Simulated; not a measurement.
Reference: LiF (Fm-3m), PBE, rigid bands (plane waves, PAW, scalar-relativistic); axes and stresses refer to this cell.

```yaml
crystal:
  lattice:
    - [0.00000, 2.00394, 2.00394]
    - [2.00394, 0.00000, 2.00394]
    - [2.00394, 2.00394, 0.00000]
  atoms:
    - { symbol: Li, position: [0.00000, 0.00000, 0.00000] }
    - { symbol: F, position: [0.50000, 0.50000, 0.50000] }
```

The hole conductivity mass is 3.6 mₑ and the Seebeck coefficient, p-type 1e19 cm⁻³ is 654 μV/K. The electron conductivity mass comes out as 0.91 mₑ.

```tsv
Change	hole conductivity mass	Seebeck coefficient, p-type 1e19 cm⁻³	electron conductivity mass
biaxial stress in (001) of 1.2 GPa (compression positive)	3.6 mₑ	650 μV/K	0.92 mₑ
biaxial stress in (001) of 2.4 GPa (compression positive)	___	___	0.92 mₑ
hydrostatic pressure of 2.4 GPa (compression positive)	3.4 mₑ	651 μV/K	0.93 mₑ
hydrostatic pressure of 4.8 GPa (compression positive)	3.4 mₑ	___	0.95 mₑ
hydrostatic pressure of 7.2 GPa (compression positive)	3.3 mₑ	___	0.97 mₑ
uniaxial stress along [001] of -1.2 GPa (compression positive)	3.6 mₑ	651 μV/K	0.90 mₑ
```

Q: Fill in the missing entries.

A: 
- biaxial stress in (001) of 2.4 GPa (compression positive), hole conductivity mass: 3.6 mₑ
- biaxial stress in (001) of 2.4 GPa (compression positive), Seebeck coefficient, p-type 1e19 cm⁻³: 640 μV/K
- hydrostatic pressure of 4.8 GPa (compression positive), Seebeck coefficient, p-type 1e19 cm⁻³: 649 μV/K
- hydrostatic pressure of 7.2 GPa (compression positive), Seebeck coefficient, p-type 1e19 cm⁻³: 647 μV/K

Masses are for dilute carriers at 300 K, harmonic means over directions unless an axis is named. Seebeck coefficients are for the stated density at 300 K, with one relaxation time for all states and whether or not that doping can be reached. Spin-orbit coupling is left out unless a row names it. Stresses and pressures are the targets of the relaxation.  The structure type is held under load, also where the real crystal would transform.
